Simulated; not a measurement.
A computed series for Sn: element substitutions

The parent structure is Sn (space group I4_1/amd, No. 141; a = 5.8331 Å, c = 3.1580 Å).

Each row replaces one element on all its sites; cell and atoms are relaxed.

All numbers come from PBEsol (plane waves to 420 eV, PAW, no SOC), earlier PAW set.

```json
[
 {"variant": "base", "space group": "I4_1/amd (No. 141)", "band gap": "zero", "volume per atom": "26.86 Å³"},
 {"variant": "Sn → C", "space group": "___", "band gap": "___", "volume per atom": "___"},
 {"variant": "Sn → V", "space group": "I4_1/amd (No. 141)", "band gap": "zero", "volume per atom": "___"},
 {"variant": "Sn → Cd", "space group": "I4_1/amd (No. 141)", "band gap": "zero", "volume per atom": "23.55 Å³"}
]
```

Complete the table.


- Sn → C, space group: Fd-3m (No. 227)
- Sn → C, band gap: 4.04 eV
- Sn → C, volume per atom: 5.61 Å³
- Sn → V, volume per atom: 13.41 Å³

No phonon test of stability was made. As relaxed here, V and Cd are hypothetical phases, not in the database extracts checked. Starting moments died away, wholly or in part, for Sn → V; another magnetic solution may exist. All final runs are without spin polarisation.

The program is a code for electronic structure.
